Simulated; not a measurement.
Amorphous Si45O91H2, 138 atoms at 2.33 g/cm³, one PBE-relaxed geometry, zone centre. Methods: PBE, scalar-relativistic without spin-orbit coupling; r2SCAN, scalar-relativistic without spin-orbit coupling; HSE06, scalar-relativistic without spin-orbit coupling. Plane waves to 420 eV (r2SCAN 500 eV); exact exchange is cut at the cell's faces. At PBE the levels at the filled edge of the gap are localised (band-tail or defect states), and the nearest spread-out levels lie 5.3 eV apart at the zone centre. All rungs ran without spin polarisation.

Preparation: random packing, an ab initio melt and quench, and a relaxation. The hot cell started wider than the set density and was brought back towards it in steps. It is a model cell: composition and starting density were chosen by hand, and all elements were melted together. No dispersion term was used. Its density started from a set value of 2.33 and ended at 2.33 g/cm³. The quench (nominally 560 K/ps over its main leg) was far faster than any real one, so the model tends to hold more defects than a real film. Values belong to this one cell and scatter from quench to quench. The volume was held where the preparation left it, at a PBE pressure of 1.2 GPa. Stress components on the final sampling reach 2.5 GPa.

The relaxation ran on the zone centre alone. At PBE the level gap is 4.11 eV on a 2×2×2 Γ-centred mesh, and the spacing at the zone centre alone 4.12 eV.

Question: What zone-centre spacing does r2SCAN give, roughly?

Answer: 4.77 eV (+0.66 eV against PBE).

Question: What zone-centre spacing does HSE06 give, roughly?

Answer: 5.91 eV (+1.80 eV against PBE).

The highest filled and the lowest empty state spread over these numbers of atoms (participation numbers): PBE: 4.6 and 95.1; r2SCAN: 4.6 and 98.2; HSE06: 4.6 and 98.9.
